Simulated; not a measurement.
# GaSe (P-6m2, No. 187): band gap by level of theory

No measured gap is given here. LDA, PBE+SOC and PBEsol are single points at the measured cell, with the atoms held at their listed positions. The other rows use relaxed cells and atoms, so gaps differ between the two sets through the structure as well as the level, even at nearly equal volume.

```json
[
 {"level (code)": "LDA", "value (eV)": "…", "cell (Å³/atom)": "24.14"},
 {"level (code)": "PBE+SOC", "value (eV)": "…", "cell (Å³/atom)": "24.14"},
 {"level (code)": "PBEsol", "value (eV)": "0.97 (direct)", "cell (Å³/atom)": "24.14"},
 {"level (code)": "PBE-D3(BJ)", "value (eV)": "0.80", "cell (Å³/atom)": "24.44"},
 {"level (code)": "PBE-D4", "value (eV)": "0.79", "cell (Å³/atom)": "24.07"},
 {"level (code)": "r²SCAN", "value (eV)": "1.58", "cell (Å³/atom)": "25.67"},
 {"level (code)": "r²SCAN-D4", "value (eV)": "1.46", "cell (Å³/atom)": "24.62"},
 {"level (code)": "r²SCAN+rVV10", "value (eV)": "…", "cell (Å³/atom)": "24.53"},
 {"level (code)": "HSE06", "value (eV)": "1.98", "cell (Å³/atom)": "25.67"},
 {"level (code)": "PBE0", "value (eV)": "2.61", "cell (Å³/atom)": "25.67"}
]
```

Question: Complete the blanks.

Answer: 
- LDA, value (eV): 0.83 (direct)
- PBE+SOC, value (eV): 1.05 (direct)
- r²SCAN+rVV10, value (eV): 1.43

Computed values are for a static lattice. Spin–orbit coupling is included only where a level's name says +SOC; with heavier elements it mostly lowers gaps and can invert bands.  PBE-D3(BJ), PBE-D4, r²SCAN, r²SCAN-D4, r²SCAN+rVV10, HSE06, PBE0: the gap is read on the k mesh or supercell of the run alone and can be too large. Values are at the level's own relaxed cell; LDA at the measured cell; PBE+SOC at the measured cell; PBEsol at the measured cell; HSE06 at the r²SCAN cell; PBE0 at the r²SCAN cell. Cutoffs and k meshes differ between the levels. The program's density-functional and Hartree–Fock values are scalar-relativistic unless marked +SOC, with PAW data made under PBE.
